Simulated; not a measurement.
**V4GaS8: pressure 0.7 GPa**

Start from V$_{4}$GaS$_{8}$ (space group F-43m, No. 216; a = 9.509 Å).

One thing is altered: cell and atoms relaxed at a pressure of 0.7 GPa.

Level of theory: PBEsol, no SOC. k-mesh 7×7×7 (Γ-centred); smearing 0.05 eV (Fermi–Dirac).

```tsv
quantity	base	changed	shift
volume per atom	16.53 Å³	16.41 Å³	-0.125 Å³
density	4.09 g/cm³	4.13 g/cm³	+0.031 g/cm³
lattice parameter a	17.969 bohr	17.923 bohr	-0.0454 bohr
shortest interatomic distance	4.266 bohr	4.263 bohr	-0.003 bohr
enthalpy H = E + PV relative to the base's energy	–	+0.07 eV/atom	–
band gap	zero	zero	–
```

Load acts through the strain it causes; cell and atoms are relaxed under it. Whether these cells are dynamically stable was not tested. Starting moments died away, wholly or in part, for the base; another magnetic solution may exist. The base started in R3m and relaxed to F-43m at this level. The final runs are not spin-polarised. An odd electron count without spin: V4GaS8.
